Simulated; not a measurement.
Start from GaN in the zinc blende structure (space group F-43m, No. 216; a = 4.5488 Å). Axes: x, y, z lie along the cube axes.

All numbers come from PBE, no spin-orbit coupling, earlier PAW set.

For the base:

| Item | Result |
|---|---|
| Valence-band top at Γ | 0.00, 0.00, 0.00 eV |

The change: uniaxial strain ε_xx = +0.53 %, all other strain components held at zero, atoms relaxed at fixed cell.

Problem. How does this affect the stress and valence-band top at Γ?

Solution. The stress (xx, yy, zz, yz, xz, xy; compression positive) is (-1.33, -0.67, -0.67, 0.00, 0.00, 0.00) GPa; the valence-band top at Γ (three highest levels, from the VBM) becomes 0.00, 0.00, -0.02 eV (base: 0.00, 0.00, 0.00 eV).

The levels and masses belong to the bands next to the band gap. Stability against distortions was not tested. This is not the structure that GaN has at room temperature and ambient pressure.
